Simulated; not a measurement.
Consider BaTiO3 (space group Amm2, No. 38).

```
CELL_PARAMETERS angstrom
      3.94969     0.00000     0.00000
      0.00000     2.82856     2.83888
      0.00000    -2.82856     2.83888
ATOMIC_POSITIONS crystal
  Ba 0.00000 0.00368 0.00368
  Ti 0.50000 0.51649 0.51649
  O  0.50000 0.98139 0.49030
  O  0.50000 0.49030 0.98139
  O  0.00000 0.48803 0.48803
```

The values are results of Kohn–Sham DFT with the PBEsol functional, run with PAW and 420 eV plane waves, no spin-orbit coupling, not measurements.

Carriers are added at fixed cell with a uniform background, and the atoms are then relaxed; the Fermi–Dirac width is that of 300 K.

One change was made to it. Results:

The Fermi level relative to the doped band's edge (positive inside the band; to 0.05 eV) amounts to +1.15 eV; the gap between the host's bands goes up by 0.98 eV to 3.13 eV; the gap character amounts to direct at Γ.

What was done to the base?
A) electrons 2.0×10^22 cm⁻³
B) holes 2.0×10^21 cm⁻³
C) electrons 2.0×10^21 cm⁻³
D) electrons 1.0×10^22 cm⁻³
E) electrons 5.0×10^21 cm⁻³

A, electrons 2.0×10^22 cm⁻³. In this run the atoms relax to a non-polar structure (Cmmm), so the gap change includes the loss of the polar distortion. For comparison, the Fermi level from band edge in the other runs: electrons 1.0×10^22 cm⁻³ gives +0.70 eV; electrons 2.0×10^21 cm⁻³ gives +0.20 eV; electrons 5.0×10^21 cm⁻³ gives +0.40 eV; holes 2.0×10^21 cm⁻³ gives +0.10 eV.

Charged cell with a jellium background: band edges are those of the host's band count, energies are not comparable with the neutral cell, and many-body gap narrowing is missing. Stability against distortions was not tested. The final runs are not spin-polarised. This is not the structure that BaTiO3 has at room temperature and ambient pressure. Labels are those of the standard path for the cell's own space group.
